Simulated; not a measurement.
The reference is a 12-atom supercell of MoTe$_{2}$ in the 2H-MoS2 type structure (space group P6_3/mmc, No. 194; a = 3.542 Å, c = 14.182 Å; layered, stacked along the Cartesian z axis) at its relaxed geometry.

Calculations: r2SCAN+rVV10 (PAW; 500 eV plane waves; scalar-relativistic without spin-orbit coupling).

Before the change:

- Mean distance from the defect site to its nearest host atoms = 2.72 Å
- Pressure = 0.0 GPa

Modification: a neutral Te vacancy, atoms relaxed at fixed cell, starting from a slightly rattled geometry.

Task: How does this affect the largest displacement of a host atom from its site in the perfect cell, mean distance from the defect site to its nearest host atoms and pressure?

Result: The largest displacement of a host atom from its site in the perfect cell comes out as 0.22 Å; the mean distance from the defect site to its nearest host atoms shrinks by 0.11 Å (2.72 Å → 2.61 Å); the pressure goes from zero to -2.2 GPa.

The magnetic state is the one reached from the starting moments; the real material's order can differ, and small cells can't hold many antiferromagnetic ones. The cell is small, so the values are those of an ordered compound at a high defect concentration; dilute-limit values will differ. The mesh was chosen for an insulator and is coarse for the gapless case. With the Te vacancy, the two Mo atoms next to it started with parallel moments and ended with antiparallel ones of about 0.4 and 0.6 μB, so the cell's net moment is only 0.1 μB; another magnetic solution may exist.
